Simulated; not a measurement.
Starting structure for Cu on the 1x1 (110) surface of bcc Mo, one in a 1x1 cell, started at the site 'hollow Mo-Mo-Mo'.

```
CELL_PARAMETERS angstrom
      2.73735     0.00000     0.00000
     -0.91245     2.58080     0.00000
      0.00000     0.00000    26.00000
ATOMIC_POSITIONS crystal
  Mo 0.50000 0.50000 0.37429
  Mo 0.00000 0.00000 0.45665
  Mo 0.50000 0.50000 0.54335
  Mo 0.00000 0.00000 0.62571
  Cu 0.37500 0.62500 0.71879
```

All values below come from PBE (plane waves to 420 eV, PAW).

Slab: 5 atoms, 6.5 Å thick at the start under the adsorbate (thin: gaps and levels are the slab's own); k 12x12x1, smearing 0.1 eV, dipole-corrected; 2 atoms held, the rest relaxed; symmetry of the start imposed; no spin, no spin-orbit, no U, no dispersion correction. Held atoms (counted from 1): 1, 2.

Question: Which atoms move most when this structure relaxes, how far, and what energy is gained?

Answer: the energy falls by 0.24 eV. At the end it is bonded to 4 Mo. In PBE it is, or lies within 0.03 eV of, the lowest of the starts that converged. Moves over a fifth of the largest (Å, atoms counted from 1):

| atom | Δx | Δy | Δz |
|---|---|---|---|
| Cu5 | 0.44 | -0.31 | -0.33 |

Path of the relaxation:

| step | E − E_final (eV) | largest force component (eV/Å) |
|---|---|---|
| 1 | 0.238 | 1.169 |
| 2 | 0.042 | 0.219 |
| 3 | 0.016 | 0.139 |
| 4 | 0.002 | 0.033 |
| 5 | 0.001 | 0.008 |
| 6 | 0.000 | 0.004 |
| 7 | 0.000 | 0.012 |
| 8 | 0.000 | 0.006 |
